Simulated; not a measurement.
## Band gap of antifluorite Li₂Se at several levels of theory

No measured gap is used here.

```tsv
level (code)	value (eV)	cell (Å³/atom)
LDA+SOC	2.68 (indirect)	18.02
RPBE	3.13 (indirect)	18.02
PBE-D4	2.95	17.42
r²SCAN+SOC	3.36 (indirect)	18.02
PBE0	4.49 (indirect)	18.02
r²SCAN0	4.79 (indirect)	18.02
Hartree–Fock	9.54 (indirect)	18.02
G0W0@PBEsol+SOC	4.46	18.02
```

Computed values are for a static lattice. Levels without +SOC have no spin–orbit coupling; where heavier elements are present it shifts gaps, mostly down, and can invert bands.  The G0W0 gap is extrapolated to the complete basis, with a spin–orbit shift taken from PBEsol. PBE-D4: the gap is read on the k mesh or supercell of the run alone and can be too large. Values are at the measured cell; PBE-D4 at the level's own relaxed cell. Cutoffs and k meshes differ between the levels. The program's density-functional and Hartree–Fock values are scalar-relativistic unless marked +SOC, with PAW data made under PBE.

The program is a quantum-chemistry and plane-wave code.
